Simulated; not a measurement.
For fluorite CoSi₂, LDA (PAW) gives:

```
Property                                Result
------------------------------  --------------
equilibrium lattice constant a         5.274 Å
formation enthalpy              -0.621 eV/atom
```

Problem. What does HSE06 (PAW) give for the same quantities?

Solution. 
- lattice constant a: 5.296 Å (goes up by 0.4 %)
- formation enthalpy: -0.359 eV/atom (moves by +0.262 eV/atom)

For comparison: lattice constant a 5.365 Å (measured, room temperature, not corrected to a static lattice; as tabulated in Hegde and Bowen (2014), arXiv:1405.1317); formation enthalpy -0.362 ± 0.01 eV/atom (measured, 298 K, copied from a table, unchecked, no zero-point or thermal correction; as tabulated in Wang et al. (2021), doi:10.1038/s41598-021-94550-5).

Changes are worked out from the printed values.

Unless a cell is named, each level is at its own relaxed cell (LDA 12.22, HSE06 12.38 Å³/atom).

The crystal itself was run without spin with LDA, HSE06; a magnetic state was not tried in these runs.

Caveats: exact exchange on metals is sensitive to the k mesh and can open a false gap (HSE06). The program's density-functional and Hartree–Fock values are scalar-relativistic unless marked +SOC, with PAW data made under PBE.
